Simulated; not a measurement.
Input and output of a self-consistent single point for LiI (I4mm, 2 atoms in the cell) (unnamed code).

Method of the run: PBE (plane waves, PAW; the unnamed code).

The change in words: 1 x 1 x 1 supercell, one Li atom moved by 0.02 angstrom along z. Reference geometry:
```
LiI
1.0
    0.00000     3.02505     3.02505
    3.02505     0.00000     3.02505
    3.02505     3.02505     0.00000
Li I
1 1
Cartesian
  0.00000   0.00000   0.00000
  3.02505   3.02505   3.02505
```

Reference input (self-consistent single point, DFT, PBE, plane waves, default PAW files): basis.ecutwfc = 30.9 Ry; kpoints.mp_grid.grid = 7 7 7; hamiltonian.xc = pbe; hamiltonian.pseudopotentials = {kind: paw} (the program's default PAW files); scf.occupations.method = fermi_dirac; scf.occupations.width = 0.0037 Ry. This run's input differs from it in these lines:

```diff
@@ -7,3 +7,3 @@
   atoms:
-    - { symbol: Li, position_ang: [0.000000, 0.000000, 0.000000] }
+    - { symbol: Li, position_ang: [-0.000000, -0.000000, 0.020002] }
     - { symbol: I, position_ang: [3.025050, 3.025050, 3.025050] }
```

Output, abridged:

```
SCF iter   1: F=—  HF=-7719.999258 eV  |F-HF|=—  |Δ(HF+E_count)|=         —  Δρ=5.34e-4  dr2=3.00e-4  ethr=1.77e-3  ⟨swp⟩=6.7  Hψ=3436  notcnv=0
all-band conjugate gradients solve this SCF's bands
preconditioner: auto → none
SCF iter   2: F=—  HF=-7719.998849 eV  |F-HF|=—  |Δ(HF+E_count)|=   4.09e-4  Δρ=5.47e-4  dr2=3.89e-4  ethr=1.50e-6  ⟨swp⟩=2.4  Hψ=1261  notcnv=0
SCF iter   3: F=—  HF=-7719.998768 eV  |F-HF|=—  |Δ(HF+E_count)|=   8.10e-5  Δρ=2.24e-4  dr2=5.16e-5  ethr=1.50e-6  ⟨swp⟩=2.0  Hψ=701  notcnv=0
SCF iter   4: F=—  HF=-7719.998800 eV  |F-HF|=—  |Δ(HF+E_count)|=   3.24e-5  Δρ=1.22e-4  dr2=1.61e-5  ethr=2.58e-7  ⟨swp⟩=2.1  Hψ=741  notcnv=0
SCF iter   5: F=—  HF=-7719.998794 eV  |F-HF|=—  |Δ(HF+E_count)|=   6.27e-6  Δρ=3.49e-5  dr2=1.29e-6  ethr=8.03e-8  ⟨swp⟩=2.4  Hψ=787  notcnv=0
SCF iter   6: F=-7719.998794 eV  HF=-7719.998794 eV  |F-HF|=4.13e-8  |Δ(HF+E_count)|=   5.50e-7  Δρ=6.18e-6  dr2=4.41e-8  ethr=5.00e-10  ⟨swp⟩=4.4  Hψ=2811  notcnv=0
SCF 1 converged in 6 iterations: F = -7719.998794 eV  dr2 = 4.41e-8
Free energy (F): -7719.998794 eV
Internal energy: -7719.998794 eV  (E = F + TS)
E sigma→0 (E₀):  -7719.998794 eV
Fermi energy:    6.052913 eV
--- Forces (eV/Å), atoms counted from 1 ---
  atom   1  Li     0.00000000     0.00000000    -0.00557284
  atom   2  I      0.00000000     0.00000000     0.00553440
--- Stress (GPa, compression-positive) ---
       -0.288242       0.000000       0.000000
        0.000000      -0.288242       0.000000
        0.000000      -0.000000      -0.281221
  P = ⅓ Tr σ = -0.2859 GPa (-2.859 kbar)
  The stress holds the Pulay correction. Without it, at fixed plane waves, as pw.x and ABINIT print it: P = -0.2977 GPa
```

The run converged in 6 iterations. Against the reference run the free energy is nearly the same (within 1 meV/atom), the pressure stays at -0.29 GPa, the largest force goes from 0.000 to 0.006 eV/Å and the gap on the mesh stays at 4.197 eV.

The starting cell has typed, rounded lattice constants, without a prior relaxation at this level. Its lattice was rescaled by up to half a per cent. For this run, on top of that: 1 x 1 x 1 supercell, one Li atom moved by 0.02 angstrom along z. Spin-orbit coupling is off. The unnamed code's pressure includes its estimate of the finite-basis (Pulay) stress.

Keys are those of the unnamed code.
